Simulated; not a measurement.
# tetragonal BaTiO3 (0 0 1) on silicon (0 0 1) (film strained to the substrate, started from cuts of the bulks and a machine-learned relaxation; metallic at this level, with no gap by band count)

A periodic stack without vacuum, tetragonal BaTiO3 (0 0 1) on silicon (0 0 1) (film strained to the substrate, started from cuts of the bulks and a machine-learned relaxation; metallic at this level, with no gap by band count): substrate slab Si12, film Ba3Ti3O9, surface cells [[1, 0], [1, 1]] and [[0, 1], [-1, 0]], film strained by -3.0 and -3.0 %, outermost planes Si/Si and OTi/BaO as cut, which need not be the usual terminations and can put a slab off its formula.

The start was prepared with a machine-learned potential, and the result is one local minimum, with the in-plane cell held and forces under 0.04 eV/Å; the film can end far from its bulk form.

Levels used, each named beside its values: PBE (plane waves to 420 eV, PAW); HSE06 (plane waves to 420 eV, PAW). Geometries and values that name no level are of the first. Spin–orbit coupling is left out; PBE gaps are too small against experiment. Its k-point mesh 6×6×1, Fermi–Dirac width 0.05 eV. HSE06 ran on meshes of its own (6×6×6, 4×4×4); its edges and gaps are taken over the mesh and over extra points off it, mostly where PBE has its edges.

- interface area = 15.0 Å²
- period = 31.62 Å
- gaps between the outermost planes at the two interfaces = 1.60 and 2.47 Å
- Ba–Si contacts across the interfaces within 1.22 times the sum of covalent radii = 4, mean 3.69 Å
- Si–Ti contacts across the interfaces within 1.22 times the sum of covalent radii = 2, mean 3.04 Å
- O–Si contacts across the interfaces within 1.22 times the sum of covalent radii = 1, mean 1.72 Å
- PBE gap of the stack on the mesh, by band count = none or nearly none, so that the stack is metallic at this level
- two interfaces = unlike, so that offsets are their mean
- Fermi level over the substrate's valence edge (PBE) = +0.06 eV
- valence offset, film less substrate (PBE, at the middle of a substrate layer that carries a field) = -1.60 eV
- conduction offset (PBE, at the middle of a substrate layer that carries a field) = -0.29 eV
- valence offset, film less substrate (HSE06 edges on the PBE line-up, at the middle of a substrate layer that carries a field) = -2.27 eV
- conduction offset (HSE06 edges on the PBE line-up, at the middle of a substrate layer that carries a field) = -0.02 eV
- spin-polarised check at this geometry = falls back to no moment
- slope of the mean potential energy in the substrate = -6.2 MV/cm × e
- levels of the stack inside the substrate's PBE gap at the listed points (of the film's bands or of the interfaces) = 5

```xyz
27
Lattice="3.8678 -0.0002 -0.0146 -0.0001 3.8675 -0.0535 -1.7312 -1.7203 31.6576" Properties=species:S:1:pos:R:3 pbc="T T T"
Si    -0.3061    -0.3265     3.1927
Si     1.6217    -0.3413     1.8075
Si     1.6379     1.6460     5.8995
Si    -0.3018     1.6265     4.5442
Si    -0.2849    -0.2504     8.6611
Si     1.6433    -0.2683     7.2903
Si     1.6596     1.7227    11.3548
Si    -0.2798     1.7041     9.9990
Si    -0.2632    -0.1913    14.1223
Si     1.6656    -0.1870    12.7487
Si     1.6836     2.3780    16.6898
Si    -0.2547     1.7631    15.4897
Ba     1.7035    -0.3429    21.3392
Ti    -0.2413     1.5017    18.8715
O     -0.2326     1.6093    20.6519
O     -0.2434    -0.2792    18.6893
O      1.6893     1.7619    18.2986
Ba     1.7229    -0.2716    26.0437
Ti    -0.2208     1.6275    23.6195
O     -0.2135     1.6527    25.3910
O     -0.2229    -0.3124    23.2442
O      1.7116     1.6205    23.1969
Ba     1.7733    -0.1953    30.9616
Ti    -0.2000     1.6969    28.3210
O     -0.2024     1.7198    30.1014
O     -0.2058    -0.2460    27.9418
O      1.7292     1.6871    27.9108
```
